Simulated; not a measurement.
# A computed series for Gd2O3: pressure series

Start from Gd2O3 (space group P-3m1, No. 164; ferromagnetic; a cell from a computed database, its experimental status unchecked).

```
Gd2O3
1.0
    3.70224     0.00000     0.00000
   -1.85112     3.20623     0.00000
    0.00000     0.00000     5.83476
Gd O
2 3
Direct
  0.66667   0.33333   0.75245
  0.33333   0.66667   0.24755
  0.00000   0.00000   0.00000
  0.66667   0.33333   0.35446
  0.33333   0.66667   0.64554
```

Cell and atoms are relaxed at each pressure.

The values are results of PBEsol (PAW; 420 eV plane waves; no spin-orbit coupling), earlier PAW set, not measurements.

Candidates:
(a) pressure −1 GPa
(b) pressure 22.5 GPa
(c) pressure 9 GPa
(d) pressure 0.9 GPa
(e) pressure −2 GPa

For the base:

```
Quantity   Value
---------  -----
c/a ratio  1.576
```

Order them by c/a ratio, lowest first.

(b) pressure 22.5 GPa (1.487), (c) pressure 9 GPa (1.540), (d) pressure 0.9 GPa (1.572), (a) pressure −1 GPa (1.580), (e) pressure −2 GPa (1.584)

The magnetic state is the one reached from the starting moments; the real material's order can differ, and small cells can't hold many antiferromagnetic ones. The state of the 4f shell was not checked for lower solutions. Load acts through the strain it causes; cell and atoms are relaxed under it. Whether these cells are dynamically stable was not tested. Competing high-pressure phases were not computed.
